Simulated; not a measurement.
The reference is MoTe2 in the 2H-MoS2 type structure (space group P6_3/mmc, No. 194; a = 3.497 Å, c = 13.696 Å; layered, stacked along the Cartesian z axis). Axes: x lies along a and z along c of the hexagonal cell.

All numbers come from PBE-D3(BJ) (PAW; 420 eV plane waves; scalar-relativistic without spin-orbit coupling).

Base values:

The valence-band top at Γ comes out as 0.00, -0.18, -1.01 eV. The smallest direct gap comes out as 1.03 eV, the band gap comes out as 0.60 eV and the pressure comes out as 0.00 GPa.

Perturbation: uniaxial strain ε_xx = +3.05 %, all other strain components held at zero; the atoms relax in the strained cell.

**Question.** How does this affect the valence-band top at Γ, smallest direct gap, band gap, energy relative to the base and pressure?

**Answer.** The valence-band top at Γ (three highest levels, from the VBM) becomes 0.00, -0.14, -1.08 eV (base: 0.00, -0.18, -1.01 eV); the smallest direct gap falls by 0.07 eV, from 1.03 eV to 0.96 eV; the band gap drops by 0.01 eV, from 0.60 eV to 0.59 eV; the energy goes up by 8.6 meV/atom; the pressure (mean of the normal stresses, compression positive) goes from zero to -1.65 GPa.

With Te present, leaving out spin-orbit coupling can change the band edges. No phonon test of stability was made. The program warned that a D3 coordination switch lies within reach, so dispersion energies are less smooth here.
